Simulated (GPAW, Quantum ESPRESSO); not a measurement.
A Quantum ESPRESSO input for a self-consistent single point of TiC (P1, 2 atoms in the cell) (DFT, PBE, plane waves, SSSP 1.1.2 precision (PBE) pseudopotentials):

```fortran
&CONTROL
 calculation = 'scf',
 prefix = 'scf',
 outdir = './work',
 pseudo_dir = './',
 tprnfor = .true.,
 tstress = .true.,
/
&SYSTEM
 ibrav = 0,
 nat = 2,
 ntyp = 2,
 ecutwfc = 65,
 ecutrho = 520,
 occupations = 'smearing',
 smearing = 'gauss',
 degauss = 0.0147,
/
&ELECTRONS
 conv_thr = 1.0d-9,
 mixing_beta = 0.5,
/
ATOMIC_SPECIES
Ti    47.8670  ti_pbe_v1.4.uspp.F.UPF
C     12.0110  C.pbe-n-kjpaw_psl.1.0.0.UPF
CELL_PARAMETERS {angstrom}
   0.0000000000     2.1779900000     2.1779900000
   2.1779900000     0.0000000000     2.1779900000
   2.1779900000     2.1779900000     0.0000000000
ATOMIC_POSITIONS {crystal}
Ti   -0.0038520000   -0.0110330000    0.0248520000
C     0.5038520000    0.5110330000    0.4751480000
K_POINTS {automatic}
13 13 13  0 0 0
```

### Question
Translate this input to GPAW.

### Answer
One input that does it (others would too):

```python
from ase import Atoms
from ase.units import GPa
from gpaw import GPAW, PW

atoms = Atoms(['Ti', 'C'],
              cell=[[0.000000, 2.177990, 2.177990],
                    [2.177990, 0.000000, 2.177990],
                    [2.177990, 2.177990, 0.000000]],
              positions=[[0.030098, 0.045738, -0.032419],
                         [2.147892, 2.132252, 2.210409]],
              pbc=True)

calc = GPAW(mode=PW(950),
            xc='PBE',
            kpts=(13, 13, 13),
            occupations={'name': 'methfessel-paxton', 'width': 0.2, 'order': 0},
            nbands=-6,
            convergence={'density': 1e-05, 'energy': 1e-05},
            symmetry={'symmorphic': False, 'tolerance': 0.0005},
            maxiter=150,
            txt='-')

atoms.calc = calc

energy = atoms.get_potential_energy()
print('Energy (eV):', round(energy, 6))
forces = atoms.get_forces()
print('Forces (eV/Ang):')
print(forces.round(5))
stress = atoms.get_stress()
print('Stress (GPa, Voigt):', (stress / GPa).round(4))
```

Basis, cutoffs, solver keys and any potentials are the target program's own. This input uses DFT PBE, plane waves, GPAW PAW datasets PBE (gpaw-data 1.0.1).

The starting cell has typed, rounded lattice constants, without a prior relaxation at this level. Its lattice was rescaled by a random factor within 2.5 % of one. For this run, on top of that: atoms moved at random.
